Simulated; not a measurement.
Reference: ZnS (P6_3mc), PBE with spin-orbit coupling, rigid bands (plane waves, PAW); axes and stresses refer to this cell.

```xyz
4
Lattice="3.7821 0.0000 0.0000 -1.8911 3.2754 0.0000 0.0000 0.0000 6.2078" Properties=species:S:1:pos:R:3 pbc="T T T"
Zn     0.0000     2.1836     0.0026
Zn     1.8911     1.0918     3.1065
S      0.0000     2.1836     2.3253
S      1.8911     1.0918     5.4292
```

- hole conductivity mass: 1.17 mₑ
- Seebeck coefficient, n-type 1e19 cm⁻³: -110 μV/K
- electron conductivity mass: 0.192 mₑ

Task: Change: hydrostatic pressure of -2 GPa (compression positive). What happens to hole conductivity mass, Seebeck coefficient, n-type 1e19 cm⁻³, electron conductivity mass?

Result: hole conductivity mass rises to 1.21 mₑ; Seebeck coefficient, n-type 1e19 cm⁻³ moves little, to -108 μV/K; electron conductivity mass moves little, to 0.186 mₑ.

Masses are for dilute carriers at 300 K, harmonic means over directions unless an axis is named. Seebeck coefficients are for the stated density at 300 K, with one relaxation time for all states and whether or not that doping can be reached. Stresses and pressures are the targets of the relaxation.  The structure type is held under load, also where the real crystal would transform.

ZnS (P6_3mc) is not the form stable at room temperature and pressure; it is a metastable, high-pressure, high- or low-temperature or hypothetical form.
